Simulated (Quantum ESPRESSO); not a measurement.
# A self-consistent single point of GaCuSeS (I2_12_12_1, 8 atoms in the cell) with Quantum ESPRESSO

Level of theory: PBEsol, PseudoDojo standard norm-conserving (PBESOL) pseudopotentials (plane waves; Quantum ESPRESSO).

Input:

```fortran
&CONTROL
  calculation = 'scf'
  prefix = 'run'
  outdir = './work'
  pseudo_dir = './'
  tprnfor = .true.
  tstress = .true.
/
&SYSTEM
  ibrav = 11
  celldm(1) = 10.338691628
  celldm(2) = 1.00131237434
  celldm(3) = 1.98643392433
  nat = 8
  ntyp = 4
  ecutwfc = 95
  occupations = 'smearing'
  smearing = 'fd'
  degauss = 0.00147
/
&ELECTRONS
  conv_thr = 1.0d-9
/
ATOMIC_SPECIES
Ga    69.7230  Ga.upf
Cu    63.5460  Cu.upf
Se    78.9710  Se.upf
S     32.0600  S.upf
ATOMIC_POSITIONS {crystal}
Ga   -0.119630000    0.750000000    0.130370000
Ga   -0.380370000    0.250000000    0.369630000
Cu    0.386200000   -0.250000000    0.636200000
Cu    0.113800000   -0.750000000    0.863800000
Se    0.007990000    0.242010000    0.250000000
Se    0.492010000   -0.742010000    0.750000000
S    -0.250000000   -0.249420000    0.499420000
S    -0.750000000    0.749420000    0.000580000
K_POINTS {automatic}
3 3 3  0 0 0
```

Log, with long lists cut:

```
     G-vector sticks info
     --------------------
     sticks:   dense  smooth     PW     G-vecs:    dense   smooth      PW
     Sum        3595    3595    989               137407   137407   19805

     bravais-lattice index     =           11
     lattice parameter (alat)  =      10.3387  a.u.
     unit-cell volume          =    1099.0323 (a.u.)^3
     number of atoms/cell      =            8
     number of atomic types    =            4
     number of electrons       =       108.00
     number of Kohn-Sham states=           65
     kinetic-energy cutoff     =      95.0000  Ry
     charge density cutoff     =     380.0000  Ry
     scf convergence threshold =      1.0E-09
     mixing beta               =       0.7000
     number of iterations used =            8  plain     mixing
     Exchange-correlation= PBESOL
                           (   1   4  10   8   0   0   0)

     crystal axes: (cart. coord. in units of alat)
               a(1) = (   0.500000   0.500656   0.993217 )
               a(2) = (  -0.500000   0.500656   0.993217 )
               a(3) = (  -0.500000  -0.500656   0.993217 )

     reciprocal axes: (cart. coord. in units 2 pi/alat)
               b(1) = (  1.000000  0.000000  0.503415 )
               b(2) = ( -1.000000  0.998689  0.000000 )
               b(3) = (  0.000000 -0.998689  0.503415 )

     ./Ga.upf
     Pseudo is Norm-conserving + core correction, Zval = 13.0
     Using radial grid of 1902 points,  6 beta functions with:

     ./Cu.upf
     Pseudo is Norm-conserving + core correction, Zval = 19.0
     Using radial grid of 1492 points,  6 beta functions with:

     ./Se.upf
     Pseudo is Norm-conserving + core correction, Zval = 16.0
     Using radial grid of 1198 points,  6 beta functions with:

     ./S.upf
     Pseudo is Norm-conserving + core correction, Zval =  6.0
     Using radial grid of 1146 points,  6 beta functions with:

     atomic species   valence    mass     pseudopotential
     Ga               13.00    69.72300     Ga( 1.00)
     Cu               19.00    63.54600     Cu( 1.00)
     Se               16.00    78.97100     Se( 1.00)
     S                 6.00    32.06000     S ( 1.00)

      4 Sym. Ops. (no inversion) found ( 3 have fractional translation)

   Cartesian axes

     site n.     atom                  positions (alat units)
         1        Ga     tau(   1) = (  -0.5000000   0.2503281   0.7555799  )
         2        Ga     tau(   2) = (  -0.5000000  -0.2503281   0.2376371  )
         3        Cu     tau(   3) = (   0.0000000  -0.2503281   0.7671608  )
         4        Cu     tau(   4) = (   0.0000000  -0.7509843   0.2260562  )
         5        Se     tau(   5) = (  -0.2420100   0.0000000   0.4966085  )
         6        Se     tau(   6) = (   0.2420100  -0.5006562   0.4966085  )
         7        S      tau(   7) = (  -0.2500000  -0.5000754  -0.0000000  )
         8        S      tau(   8) = (  -0.7500000  -0.0005808   0.0000000  )

     number of k points=     8  Fermi-Dirac smearing, width (Ry)=  0.0015
                       cart. coord. in units 2pi/alat
        k(    1) = (   0.0000000   0.0000000   0.0000000), wk =   0.0740741
        k(    2) = (   0.0000000  -0.3328964   0.1678049), wk =   0.2962963
        k(    3) = (  -0.3333333   0.3328964   0.0000000), wk =   0.2962963
        k(    4) = (  -0.3333333   0.0000000   0.1678049), wk =   0.2962963
        k(    5) = (  -0.3333333   0.6657929  -0.1678049), wk =   0.5925926
        k(    6) = (   0.0000000   0.0000000   0.3356098), wk =   0.1481481
        k(    7) = (   0.0000000   0.6657929  -0.0000000), wk =   0.1481481
        k(    8) = (   0.6666667   0.0000000  -0.0000000), wk =   0.1481481

     Dense  grid:   137407 G-vectors     FFT dimensions: (  80,  80,  80)

     Initial potential from superposition of free atoms

     starting charge     107.9943, renormalised to     108.0000

     Self-consistent Calculation

     iteration #  1     ecut=    95.00 Ry     beta= 0.70
     Davidson diagonalization with overlap
     ethr =  1.00E-02,  avg # of iterations =  5.5

     Threshold (ethr) on eigenvalues was too large:
     Diagonalizing with lowered threshold

     Davidson diagonalization with overlap
     ethr =  7.19E-04,  avg # of iterations =  1.8

     total energy              =   -1591.53527081 Ry
     estimated scf accuracy    <       0.81129265 Ry

     iteration #  2     ecut=    95.00 Ry     beta= 0.70
     Davidson diagonalization with overlap
     ethr =  7.51E-04,  avg # of iterations =  3.4

     total energy              =   -1591.75031807 Ry
     estimated scf accuracy    <       2.37613986 Ry

     iteration #  3     ecut=    95.00 Ry     beta= 0.70
     Davidson diagonalization with overlap
     ethr =  7.51E-04,  avg # of iterations =  2.0

     total energy              =   -1592.02609574 Ry
     estimated scf accuracy    <       0.07875117 Ry

   [... 6 blocks of this kind left out ...]

     iteration # 10     ecut=    95.00 Ry     beta= 0.70
     Davidson diagonalization with overlap
     ethr =  3.51E-10,  avg # of iterations =  3.4

     total energy              =   -1592.04510533 Ry
     estimated scf accuracy    <       0.00000021 Ry

     iteration # 11     ecut=    95.00 Ry     beta= 0.70
     Davidson diagonalization with overlap
     ethr =  1.98E-10,  avg # of iterations =  2.0

     End of self-consistent calculation

          k = 0.0000 0.0000 0.0000 ( 17115 PWs)   bands (ev):

  -102.5846-102.5846 -60.1734 -60.1731 -60.1681 -60.1679 -60.1436 -60.1435
   -39.1715 -39.1714 -39.1646 -39.1642 -39.0973 -39.0971 -39.0487 -39.0482
   -39.0350 -39.0350  -6.7423  -6.7225  -6.6995  -6.5570  -6.5413  -6.5411
    -6.4947  -6.4896  -6.4819  -6.4705  -5.7935  -4.0617  -4.0471  -4.0145
     1.0728   2.4117   3.5813   4.0552   4.1761   4.3264   4.4394   5.0127
     5.0693   5.5445   5.6161   5.6761   6.7202   6.7222   6.8786   7.1712
     7.1770   7.2197   7.3087   8.7267   8.7800   8.8501   9.1824  10.7960
    11.1477  12.8481  12.9195  13.2884  13.5736  13.6867  13.6962  13.9843
    15.4644

          k = 0.0000-0.3329 0.1678 ( 17185 PWs)   bands (ev):

  -102.5846-102.5846 -60.1734 -60.1732 -60.1681 -60.1679 -60.1437 -60.1435
   -39.1715 -39.1714 -39.1645 -39.1643 -39.0973 -39.0972 -39.0485 -39.0483
   -39.0350 -39.0350  -6.7565  -6.7218  -6.6860  -6.5926  -6.5532  -6.5381
    -6.4948  -6.4899  -6.4787  -6.4708  -5.3819  -4.4110  -4.1701  -4.1073
     1.4156   2.3315   3.6059   3.7701   4.2765   4.3918   4.5874   5.0136
     5.2659   5.3075   5.4840   5.7077   6.8169   6.9363   6.9659   7.0098
     7.1496   7.3369   7.4283   7.8247   8.0224   8.5162  10.7410  11.3945
    12.1484  12.3329  12.5415  13.1530  13.8199  13.9311  14.4514  14.6491
    15.1120

   [... 6 blocks of this kind left out ...]

     the Fermi energy is     9.0166 ev

!    total energy              =   -1592.04510536 Ry
     estimated scf accuracy    <          6.2E-10 Ry
     smearing contrib. (-TS)   =      -0.00000051 Ry
     internal energy E=F+TS    =   -1592.04510485 Ry

     The total energy is F=E-TS. E is the sum of the following terms:
     one-electron contribution =   -1077.12397171 Ry
     hartree contribution      =     586.14173610 Ry
     xc contribution           =    -283.92983742 Ry
     ewald contribution        =    -817.13303183 Ry

     convergence has been achieved in  11 iterations

     Forces acting on atoms (cartesian axes, Ry/au):

     atom    1 type  1   force =     0.00000000    0.00000000   -0.00200984
     atom    2 type  1   force =     0.00000000    0.00000000    0.00200984
     atom    3 type  2   force =     0.00000000   -0.00000000    0.00340596
     atom    4 type  2   force =     0.00000000    0.00000000   -0.00340596
     atom    5 type  3   force =     0.00516449    0.00000000    0.00000000
     atom    6 type  3   force =    -0.00516449   -0.00000000    0.00000000
     atom    7 type  4   force =     0.00000000   -0.00470983    0.00000000
     atom    8 type  4   force =     0.00000000    0.00470983    0.00000000

     Total force =     0.011357     Total SCF correction =     0.000090

          total   stress  (Ry/bohr**3)                   (kbar)     P=      -20.04
  -0.00013823  -0.00000000   0.00000000          -20.33       -0.00        0.00
  -0.00000000  -0.00013585   0.00000000           -0.00      -19.98        0.00
   0.00000000   0.00000000  -0.00013470            0.00        0.00      -19.81

   JOB DONE.
```

The run converged in 11 iterations.

The starting cell comes from a database of computed structures (which also holds hypothetical and non-ambient phases and stackings), without a prior relaxation at this level.

Cost on one core of a shared machine: roughly 3 min.
